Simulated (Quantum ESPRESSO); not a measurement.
**Worked example: self-consistent single point of InCo3N (Pm-3m, 5 atoms in the cell) in Quantum ESPRESSO**

Computed with LDA (PZ), GBRV 1.5 ultrasoft (LDA) pseudopotentials (plane waves; Quantum ESPRESSO).

Input:

```fortran
&CONTROL
    calculation = 'scf'
    prefix = 'inco3n'
    outdir = './tmp/'
    pseudo_dir = './'
    tprnfor = .true.
    tstress = .true.
/
&SYSTEM
    ibrav = 1
    celldm(1) = 7.35005575
    nat = 5
    ntyp = 3
    ecutwfc = 50
    ecutrho = 400
    occupations = 'smearing'
    smearing = 'methfessel-paxton'
    degauss = 0.0073499
    nspin = 2
    starting_magnetization(2) = 0.176
/
&ELECTRONS
    conv_thr = 1.0e-11
    mixing_beta = 0.4
/
ATOMIC_SPECIES
In   114.8180  in_lda_v1.4.uspp.F.UPF
Co    58.9332  co_lda_v1.2.uspp.F.UPF
N     14.0070  n_lda_v1.2.uspp.F.UPF
ATOMIC_POSITIONS {crystal}
In    0.00000000    0.00000000    0.00000000
Co    0.50000000    0.50000000    0.00000000
Co    0.00000000    0.50000000    0.50000000
Co    0.50000000    0.00000000    0.50000000
N     0.50000000    0.50000000    0.50000000
K_POINTS {automatic}
5 5 5  0 0 0
```

Log, with long lists cut:

```
     G-vector sticks info
     --------------------
     sticks:   dense  smooth     PW     G-vecs:    dense   smooth      PW
     Sum        1725     861    249                53715    18949    2969

     bravais-lattice index     =            1
     lattice parameter (alat)  =       7.3501  a.u.
     unit-cell volume          =     397.0744 (a.u.)^3
     number of atoms/cell      =            5
     number of atomic types    =            3
     number of electrons       =        69.00
     number of Kohn-Sham states=           42
     kinetic-energy cutoff     =      50.0000  Ry
     charge density cutoff     =     400.0000  Ry
     scf convergence threshold =      1.0E-11
     mixing beta               =       0.4000
     number of iterations used =            8  plain     mixing
     Exchange-correlation= SLA  PZ   NOGX NOGC
                           (   1   1   0   0   0   0   0)

     crystal axes: (cart. coord. in units of alat)
               a(1) = (   1.000000   0.000000   0.000000 )
               a(2) = (   0.000000   1.000000   0.000000 )
               a(3) = (   0.000000   0.000000   1.000000 )

     reciprocal axes: (cart. coord. in units 2 pi/alat)
               b(1) = (  1.000000  0.000000  0.000000 )
               b(2) = (  0.000000  1.000000  0.000000 )
               b(3) = (  0.000000  0.000000  1.000000 )

     ./in_lda_v1.4.uspp.F.UPF
     Pseudo is Ultrasoft + core correction, Zval = 13.0
     Using radial grid of  889 points,  6 beta functions with:
     Q(r) pseudized with  6 coefficients,  rinner =    1.400   1.400   1.400
                                                       1.400   1.400

     ./co_lda_v1.2.uspp.F.UPF
     Pseudo is Ultrasoft + core correction, Zval = 17.0
     Using radial grid of  863 points,  6 beta functions with:
     Q(r) pseudized with  8 coefficients,  rinner =    1.200   1.200   1.200
   [... lines left out ...]
     In              0.000
     Co              0.176
     N               0.000

     48 Sym. Ops., with inversion, found

   Cartesian axes

     site n.     atom                  positions (alat units)
         1        In     tau(   1) = (   0.0000000   0.0000000   0.0000000  )
         2        Co     tau(   2) = (   0.5000000   0.5000000   0.0000000  )
         3        Co     tau(   3) = (   0.0000000   0.5000000   0.5000000  )
         4        Co     tau(   4) = (   0.5000000   0.0000000   0.5000000  )
         5        N      tau(   5) = (   0.5000000   0.5000000   0.5000000  )

     number of k points=    10  Methfessel-Paxton smearing, width (Ry)=  0.0073
                       cart. coord. in units 2pi/alat
        k(    1) = (   0.0000000   0.0000000   0.0000000), wk =   0.0080000
        k(    2) = (   0.0000000   0.0000000   0.2000000), wk =   0.0480000
        k(    3) = (   0.0000000   0.0000000   0.4000000), wk =   0.0480000
   [... 7 lines left out ...]

     Dense  grid:    53715 G-vectors     FFT dimensions: (  48,  48,  48)

     Smooth grid:    18949 G-vectors     FFT dimensions: (  36,  36,  36)

     Initial potential from superposition of free atoms

     starting charge      64.5000, renormalised to      69.0000
     Self-consistent Calculation

     iteration #  1     ecut=    50.00 Ry     beta= 0.40
     Davidson diagonalization with overlap
     ethr =  1.00E-02,  avg # of iterations =  3.0

     total energy              =   -1027.09789829 Ry
     estimated scf accuracy    <      51.26752057 Ry

     total magnetization       =     3.35 Bohr mag/cell
     absolute magnetization    =     3.66 Bohr mag/cell

     iteration #  2     ecut=    50.00 Ry     beta= 0.40
     Davidson diagonalization with overlap
     ethr =  1.00E-02,  avg # of iterations =  3.1

     total energy              =   -1042.63290879 Ry
     estimated scf accuracy    <      59.08666558 Ry

     total magnetization       =     0.60 Bohr mag/cell
     absolute magnetization    =     0.73 Bohr mag/cell

     iteration #  3     ecut=    50.00 Ry     beta= 0.40
     Davidson diagonalization with overlap
     ethr =  1.00E-02,  avg # of iterations =  2.0

     total energy              =   -1048.11063575 Ry
     estimated scf accuracy    <       1.24422446 Ry

     total magnetization       =     3.20 Bohr mag/cell
     absolute magnetization    =     3.56 Bohr mag/cell

   [... 14 blocks of this kind left out ...]

     iteration # 18     ecut=    50.00 Ry     beta= 0.40
     Davidson diagonalization with overlap
     ethr =  8.53E-13,  avg # of iterations =  2.5

     total energy              =   -1048.32858209 Ry
     estimated scf accuracy    <          6.2E-11 Ry

     total magnetization       =     2.65 Bohr mag/cell
     absolute magnetization    =     2.94 Bohr mag/cell

     iteration # 19     ecut=    50.00 Ry     beta= 0.40
     Davidson diagonalization with overlap
     ethr =  1.00E-13,  avg # of iterations =  2.4

     Magnetic moment per site  (integrated on atomic sphere of radius R)
     atom   1 (R=0.292)  charge= 10.9232  magn= -0.0396
     atom   2 (R=0.206)  charge= 14.3006  magn=  0.8598
     atom   3 (R=0.206)  charge= 14.3006  magn=  0.8598
     atom   4 (R=0.206)  charge= 14.3006  magn=  0.8598
     atom   5 (R=0.206)  charge=  4.1688  magn=  0.0662
     End of self-consistent calculation

 ------ SPIN UP ------------

          k = 0.0000 0.0000 0.0000 (  2373 PWs)   bands (ev):

   -78.6458 -78.6301 -78.6301 -42.7880 -42.7880 -42.7880 -42.1265 -42.1265
   -42.1265 -42.1176 -42.1176 -42.1176  -0.8582   1.5964   1.5964   1.6789
     1.6789   1.6789   7.3688  10.8608  10.8608  10.8608  12.6454  12.6454
    12.6454  13.1124  13.1124  14.4245  14.4245  14.7369  14.7369  14.7369
    15.2328  15.2328  15.2328  15.4789  17.0831  18.4311  18.4311  18.4311
    21.4201  21.4201

          k = 0.0000 0.0000 0.2000 (  2393 PWs)   bands (ev):

   -78.6445 -78.6314 -78.6301 -42.7876 -42.7876 -42.7874 -42.1277 -42.1259
   -42.1259 -42.1187 -42.1187 -42.1178  -0.7062   1.6061   1.6398   1.6755
     1.6755   1.6822   7.5013  10.1396  10.7051  10.7051  12.6742  12.7862
    12.7862  12.7998  13.3144  14.4156  14.4170  14.5992  14.5992  14.6842
    15.2329  15.2444  15.2444  15.3332  17.2295  17.6429  18.9767  18.9767
    21.5470  22.8575

   [... 8 blocks of this kind left out ...]

 ------ SPIN DOWN ----------

          k = 0.0000 0.0000 0.0000 (  2373 PWs)   bands (ev):

   -77.5023 -77.4858 -77.4858 -41.6512 -41.6512 -41.6512 -41.0601 -41.0601
   -41.0601 -41.0511 -41.0511 -41.0511  -0.7124   1.5800   1.5800   1.6630
     1.6630   1.6630   7.4319  10.9936  10.9936  10.9936  13.4595  13.4595
    13.4595  13.7682  13.7682  15.2473  15.2473  15.5041  15.5041  15.5041
    16.3225  16.3225  16.3225  16.4854  17.8552  18.4470  18.4470  18.4470
    21.8308  21.8308

          k = 0.0000 0.0000 0.2000 (  2393 PWs)   bands (ev):

   -77.5009 -77.4872 -77.4858 -41.6507 -41.6507 -41.6505 -41.0615 -41.0595
   -41.0595 -41.0522 -41.0522 -41.0513  -0.5596   1.5895   1.6232   1.6593
     1.6593   1.6661   7.5528  10.3428  10.8928  10.8928  13.3313  13.4986
    13.5195  13.5195  13.9937  15.1671  15.2382  15.3562  15.3562  15.4364
    16.2781  16.2781  16.3200  16.3226  17.7581  18.1541  19.0977  19.0977
    21.9329  23.1473

   [... 8 blocks of this kind left out ...]

     the Fermi energy is    16.0310 ev

!    total energy              =   -1048.32858209 Ry
     estimated scf accuracy    <          7.2E-12 Ry
     smearing contrib. (-TS)   =       0.00010792 Ry
     internal energy E=F+TS    =   -1048.32869002 Ry

     The total energy is F=E-TS. E is the sum of the following terms:
     one-electron contribution =    -565.67610033 Ry
     hartree contribution      =     329.66095283 Ry
     xc contribution           =    -139.38454278 Ry
     ewald contribution        =    -672.92899974 Ry

     total magnetization       =     2.65 Bohr mag/cell
     absolute magnetization    =     2.94 Bohr mag/cell

     convergence has been achieved in  19 iterations

     Forces acting on atoms (cartesian axes, Ry/au):

     atom    1 type  1   force =     0.00000000    0.00000000    0.00000000
   [... zero for the other atoms too ...]

     Total force =     0.000000     Total SCF correction =     0.000000

          total   stress  (Ry/bohr**3)                   (kbar)     P=     -216.93
  -0.00147465   0.00000000   0.00000000         -216.93        0.00        0.00
   0.00000000  -0.00147465   0.00000000            0.00     -216.93        0.00
   0.00000000   0.00000000  -0.00147465            0.00        0.00     -216.93

   JOB DONE.
```

The run converged in 19 iterations.

The starting cell comes from a database of computed structures (which also holds hypothetical and non-ambient phases and stackings), without a prior relaxation at this level. Its lattice was rescaled by a random factor within 2.5 % of one. The magnetic order is the one reached from the typed start; others were not searched systematically. With a pressure of about -22 GPa the cell is away from its equilibrium volume at this level.

Cost on one core of a shared machine: roughly 2 min.
